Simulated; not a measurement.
The (111) face of diamond can be cut between different planes. Symmetric, stoichiometric slabs relaxed with spin polarisation in the 1x1 cell (5.5 Å²), bare and without the 2x1 reconstruction that the clean face takes: top plane C, 0.52 Å over the next in the ideal cut; top plane C, 1.55 Å over the next in the ideal cut.

Calculation: PBE (plane waves to 420 eV, PAW).

Problem. Put the candidates in order of surface energy, lowest first, for PBE.

Solution. the cut with an outer spacing of 0.52 Å (5.11 J/m²), the cut with an outer spacing of 1.55 Å (12.36 J/m²). Both slabs were run in ferromagnetic states, with 2.0 and 0.34 μB a cell in this order; the energies are for these unreconstructed faces.
